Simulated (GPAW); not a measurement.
Input and output of a self-consistent single point for TiAu (Pmma, 4 atoms in the cell) (GPAW).

Computed with PBEsol, GPAW PAW datasets PBEsol (made by gpaw-setup) (plane waves; GPAW).

The change in words: lattice scaled by 0.98. Reference geometry:
```yaml
crystal:
  lattice:
    - [4.54169, 0.00000, 0.00000]
    - [0.00000, 2.90820, 0.00000]
    - [0.00000, 0.00000, 4.86885]
  atoms:
    - { symbol: Ti, position: [0.25000, 0.00000, 0.82019], spin: 1.0 }
    - { symbol: Ti, position: [0.75000, 0.00000, 0.17981], spin: 1.0 }
    - { symbol: Au, position: [0.25000, 0.50000, 0.32411] }
    - { symbol: Au, position: [0.75000, 0.50000, 0.67589] }
```
(The spins are starting values, not results.)

Reference input (self-consistent single point, DFT PBEsol, plane waves, GPAW PAW datasets PBEsol (made by gpaw-setup)): spinpol = true; mode = pw; ecut = 800 eV; xc = PBEsol; kpts = 5 7 4; mesh shift (steps) = 0 0 0; occupations.name = fermi-dirac; occupations.width = 0.05 eV; nbands = -8; convergence.density = 1e-05 e/electron; symmetry.symmorphic = false; symmetry.tolerance = 0.0005. This run's input differs from it in these lines:

```diff
@@ -5,5 +5,5 @@
 atoms = Atoms(['Ti', 'Ti', 'Au', 'Au'],
-              cell=[[4.541690, 0.000000, 0.000000],
-                    [0.000000, 2.908202, 0.000000],
-                    [0.000000, 0.000000, 4.868845]],
+              cell=[[4.450856, 0.000000, 0.000000],
+                    [0.000000, 2.850038, 0.000000],
+                    [0.000000, 0.000000, 4.771468]],
               scaled_positions=[[0.250000, 0.000000, 0.820190],
```

Output (repeated stretches shortened):

```
     iter     time        total  log10-change:  magmom
                         energy   eigst   dens
iter:   1 --:--:--   -29.076633                   +2.0030
iter:   2 --:--:--   -26.568894   -0.88  -1.12    +1.1580
iter:   3 --:--:--   -24.485324   -0.76  -1.23    +0.6590
iter:   4 --:--:--   -23.968142   -1.63  -1.43    +0.7545
iter:   5 --:--:--   -23.620422   -1.12  -1.59    +0.8945
iter:   6 --:--:--   -23.617751   -2.38  -2.21    +0.9112
iter:   7 --:--:--   -23.623345c  -1.85  -2.26    +0.9870
iter:   8 --:--:--   -23.580477   -2.48  -2.15    +0.9760
iter:   9 --:--:--   -23.584134   -2.97  -2.92    +0.9979
   [... lines left out ...]
   [... 3 lines left out ...]
iter:  18 --:--:--   -23.581717c  -6.03  -4.02    +1.0800
iter:  19 --:--:--   -23.581706c  -6.59  -4.07    +1.0771
iter:  20 --:--:--   -23.581707c  -5.63  -4.11    +1.0763
iter:  21 --:--:--   -23.581696c  -6.43  -4.16    +1.0751
iter:  22 --:--:--   -23.581697c  -7.94c -4.38    +1.0751
iter:  23 --:--:--   -23.581697c  -8.14c -4.39    +1.0750
iter:  24 --:--:--   -23.581696c  -6.94  -4.41    +1.0748
iter:  25 --:--:--   -23.581698c  -7.48c -4.63    +1.0748
iter:  26 --:--:--   -23.581695c  -6.91  -4.76    +1.0749
iter:  27 --:--:--   -23.581696c  -8.32c -5.08c   +1.0748
Converged after 27 iterations.

Dipole moment: (0.000000, 0.000000, -0.000000) |e|*Ang

Total magnetic moment: (0.000000, 0.000000, 1.074831)
Local magnetic moments:
   0 Ti ( 0.000000,  0.000000,  0.366787)
   1 Ti ( 0.000000,  0.000000,  0.366787)
   2 Au ( 0.000000,  0.000000,  0.007158)
   3 Au ( 0.000000,  0.000000,  0.007158)

Energy contributions relative to reference atoms: (reference = -1079306.806740)

Kinetic:         -1.141063
Potential:       +0.113013
External:        +0.000000
XC:             -23.093452
Entropy (-ST):   -0.027495
Local:           +0.553554
SIC:             +0.000000
--------------------------
Free energy:    -23.595443
Extrapolated:   -23.581696

Spin contamination: 0.013831 electrons
Showing only first 2 kpts
                      Up                     Down
   [... lines left out ...]
Fermi level: 11.30469
No gap
   [... lines left out ...]
Energy (eV): -23.581696

Forces in eV/Ang:
  0 Ti    0.00000    0.00000   -0.04784
  1 Ti    0.00000    0.00000    0.04784
  2 Au    0.00000    0.00000   -0.24418
  3 Au    0.00000    0.00000    0.24418

Stress tensor:
    -0.105787     0.000000     0.000000
     0.000000    -0.090309     0.000000
     0.000000     0.000000    -0.101889
Stress (GPa, Voigt): [-16.949  -14.4691 -16.3244   0.       0.       0.    ]
```

The run converged in 27 iterations. GPAW prints stress with tension positive. Against the reference run the free energy goes up by 57.3 meV/atom, the pressure goes from 3.39 to 15.91 GPa, the largest force goes from 0.168 to 0.244 eV/Å and the size of the net moment goes from 0.31 to 0.27 μB/atom.

The starting cell comes from a database of computed structures (which also holds hypothetical and non-ambient phases and stackings), without a prior relaxation at this level. Its lattice was rescaled by a random factor within 2.5 % of one. For this run, on top of that: lattice scaled by 0.98. The magnetic order is the one reached from the typed start; others were not searched systematically. With a pressure of about 16 GPa the cell is away from its equilibrium volume at this level.

Cost on one core of a shared machine: roughly 3 min.
